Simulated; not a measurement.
Step 1 of the relaxation of Ta on the Si site in alpha quartz, charge 0: positions (Å) and forces (eV/Å). These are PBE, PAW (plane waves to 420 eV) values and carry that method's errors. 2×2×2 Γ-centred k-points, spin-polarised from a moment of 1 μB. The relaxation began from the geometry relaxed at the charge before, with small random moves.

```
72
Lattice="10.0423 0.0000 0.0000 -5.0211 8.6968 0.0000 0.0000 0.0000 11.0190" Properties=species:S:1:pos:R:3:forces:R:3 pbc="T T T"
Ta    -1.1288     2.0038     1.8300   -0.7371   -0.7238    1.7106
Si     2.3705     0.0573     3.6651    0.1028   -0.3796   -0.6034
Si     1.5392     2.3410    -0.0898   -2.0717   -0.8168   -0.2773
O     -1.0466     3.2940     3.1702    0.2256    0.9957    1.3019
O      0.4929     1.7561     1.0735    3.3111    0.0387   -1.5956
O      1.4109     1.1753     4.3052   -0.4340    0.9331    0.8005
O      0.8427     3.7299     4.9218    0.1757    0.0869    0.2042
O      3.3109     0.7199     2.4951   -0.0348   -0.2099    0.1500
O      2.9209     2.6271     0.6230    1.1895    0.2311    0.5167
Si    -1.1733     2.0179     7.3503    0.2336    0.2060   -0.0836
Si     2.4833    -0.0059     9.1150   -0.2586    0.5738    0.4595
Si     1.3350     2.2910     5.5326   -0.5686    0.1231   -0.7963
O     -1.0756     3.1501     8.5208   -0.0454    0.1235   -0.0180
O      0.2941     1.7786     6.6719   -0.1037   -0.1061    0.0818
O      1.5828     1.1921     9.7754    0.3731   -0.1456   -0.0211
O      0.8660     3.6709    10.2982   -0.1530    0.5627   -0.3353
O      3.4565     0.6613     7.9978    0.0501   -0.0782   -0.0366
O      2.7992     2.4955     6.1675    0.4536    0.0061    0.2227
Si    -3.7404     6.4725     1.8373   -0.1030   -0.1175    0.1762
Si    -0.0938     4.4648     3.7960    0.6415   -2.2184   -0.7201
Si    -1.2259     6.5974    -0.0020   -0.1519    0.0195    0.1251
O     -3.6129     7.6376     2.9650    0.2296    0.1059    0.1886
O     -2.3108     6.1837     1.1355    0.2416    0.0510   -0.1688
O     -1.0313     5.5897     4.3791   -0.6322    1.2962    0.7583
O     -1.7174     8.1020     4.8329    0.1165   -0.0656    0.0575
O      0.8346     4.9193     2.5271    0.3619    1.2255   -0.2611
O      0.2157     6.8340     0.7052    0.2294    0.0608    0.1508
Si    -3.7227     6.4358     7.3513    0.0759    0.3950   -0.0624
Si    -0.1658     4.3214     9.1895    0.2190   -0.6379    0.4209
Si    -1.2049     6.7310     5.5434    0.0352   -0.1458   -0.3626
O     -3.5625     7.6277     8.4596   -0.1560   -0.3875   -0.3163
O     -2.2816     6.1877     6.6280   -0.1890   -0.0506    0.1644
O     -1.1308     5.3950     9.9292   -0.0347   -0.0517   -0.1317
O     -1.6475     7.9832    10.2789    0.0713   -0.0178   -0.0415
O      0.7106     5.0193     8.0254    0.1134    0.2593   -0.2467
O      0.2419     6.9720     6.2463    0.0647    0.0371    0.0699
Si     3.8798     2.0798     1.8314    0.4256    0.1359   -0.0659
Si     7.2389    -0.1781     3.7848    1.8011    2.5232   -0.1694
Si     6.2359     2.2453    -0.0964    1.5780    1.6667    0.3217
O      4.0123     3.2242     2.9715   -0.1436   -0.0262    0.0382
O      5.3475     1.7803     1.1607   -0.7002   -0.3343    0.4149
O      6.4492     1.1382     4.3853   -0.1390   -1.0538   -0.3053
O      5.9347     3.6667     4.7707   -0.0716    0.2403    0.1358
O      8.2554     0.4304     2.6000   -1.0718   -1.2405    0.9723
O      7.7679     2.5536     0.5302   -2.8817    0.2973   -2.4939
Si     3.8677     2.0874     7.3285   -0.1598   -0.0109   -0.0125
Si     7.3874    -0.0112     9.1754    0.1014    0.5185   -0.1163
Si     6.3875     2.2971     5.5099   -0.0067   -0.0193    0.0663
O      3.8794     3.2747     8.4506    0.0089    0.1337   -0.0558
O      5.3348     1.8828     6.6808    0.0792    0.0800   -0.0485
O      6.3918     1.1406     9.7774   -0.1845   -0.6622   -0.6183
O      5.7071     3.6770    10.3226   -0.0201   -0.3368   -0.0467
O      8.3583     0.6366     8.0282   -0.2185   -0.3053    0.1370
O      7.8472     2.5062     6.1800    0.1164    0.1261    0.1803
Si     1.2733     6.3724     1.8500   -0.4177   -0.8646    0.2912
Si     4.9315     4.3527     3.6921    0.3708    0.0130   -0.4554
Si     3.7742     6.6684     0.0231    0.2855    0.9363   -0.1374
O      1.2828     7.4764     3.0596   -1.0464   -1.0789   -0.4633
O      2.7372     6.1904     1.1795   -0.0607   -0.0516   -0.0074
O      3.9491     5.4096     4.4253   -0.1601    0.1082    0.1322
O      3.1998     7.9200     4.9285   -0.1520   -0.3270    0.1287
O      5.8368     5.0870     2.5450   -0.2243   -0.1054    0.2480
O      5.2288     6.9434     0.7125   -0.3208   -0.0598   -0.2702
Si     1.2757     6.3918     7.3731    0.1498   -0.0727   -0.0476
Si     4.8199     4.4051     9.1585    0.1159   -0.3766    0.4796
Si     3.7778     6.5417     5.5805   -0.0952    0.2738   -0.2187
O      1.4480     7.5174     8.5350   -0.0521   -0.1063   -0.0597
O      2.7202     6.0312     6.7037   -0.1431   -0.0271    0.1139
O      3.8877     5.5402     9.8719   -0.0610    0.0129   -0.1387
O      3.2863     8.1269    10.3928    0.2904   -1.0622    0.4122
O      5.8319     5.0690     8.0710   -0.0305   -0.0893    0.0122
O      5.2165     6.8906     6.2404    0.1966   -0.0334    0.1652
```

The cell's energy here lies 1.15 eV above the relaxed end, reached after 10 steps.
